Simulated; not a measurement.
A structure of monoclinic ZrO2 strained to silicon (strained as in a stack) off equilibrium:

```
CELL_PARAMETERS angstrom
      5.47000     0.00000     0.00000
      0.00000     5.47000     0.00000
      0.00000    -0.88648     5.03824
ATOMIC_POSITIONS crystal
  Zr 0.45622 0.71003 0.27576
  Zr 0.54378 0.28997 0.72424
  Zr 0.95622 0.78997 0.72424
  Zr 0.04378 0.21003 0.27576
  O  0.17374 0.85010 0.06496
  O  0.82626 0.14990 0.93504
  O  0.67374 0.64990 0.93504
  O  0.32626 0.35010 0.06496
  O  0.74325 0.97548 0.45100
  O  0.25676 0.02452 0.54900
  O  0.24324 0.52452 0.54900
  O  0.75676 0.47548 0.45100
```

Level of theory: PBE (plane waves to 420 eV, PAW). Scalar-relativistic, without spin–orbit coupling. Its k-point mesh 5×5×6, Fermi–Dirac width 0.01 eV.

**Question.** What forces act on the atoms (eV/Å, in the order given), and what is the pressure?

**Answer.** 
| atom | Fx | Fy | Fz |
|---|---|---|---|
| Zr1 | -0.181 | 0.084 | 0.080 |
| Zr2 | 0.181 | -0.084 | -0.080 |
| Zr3 | -0.181 | -0.084 | -0.080 |
| Zr4 | 0.181 | 0.084 | 0.080 |
| O5 | -0.158 | 0.047 | -0.109 |
| O6 | 0.158 | -0.047 | 0.109 |
| O7 | -0.158 | -0.047 | 0.109 |
| O8 | 0.158 | 0.047 | -0.109 |
| O9 | -0.190 | -0.120 | 0.003 |
| O10 | 0.190 | 0.120 | -0.003 |
| O11 | -0.190 | 0.120 | -0.003 |
| O12 | 0.190 | -0.120 | 0.003 |

Pressure: -8.72 GPa.
